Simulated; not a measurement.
Surface energy of faces of alpha gallium in PBE and in r2SCAN, in the program (plane waves, PAW). Symmetric slabs relaxed with PBE from ideal cuts in 1x1 cells (the lowest computed cut and spin start of each face; real faces may reconstruct in larger cells); r2SCAN values are single points on them, with the bulk at the same level. No spin-orbit coupling, no U.

```tsv
face	PBE (J/m²)	r2SCAN (J/m²)
(010)	0.84	1.15
(100)	0.47	0.60
(101)	0.57	0.77
(110)	0.67	0.82
(111)	0.54	?
(121)	0.60	0.88
(221)	0.62	0.77
```

Problem. Fit a straight line y = a·x + b by least squares to the 6 complete rows (x: PBE (J/m²); y: r2SCAN (J/m²)).

Solution. the means are x̄ = 0.6283 and ȳ = 0.8317; Σ(x − x̄)² = 0.075883 and Σ(x − x̄)(y − ȳ) = 0.10632, so a = 1.401 and b = ȳ − a·x̄ = -0.049. The largest residual is 0.088.

Problem. What does the line predict for the withheld row, (111), and what did the calculation give?

Solution. the line gives 0.71; the calculation gave 0.78, a miss of 0.07, of the size of the fitted rows' scatter and rounding.

The program is a code for electronic structure.
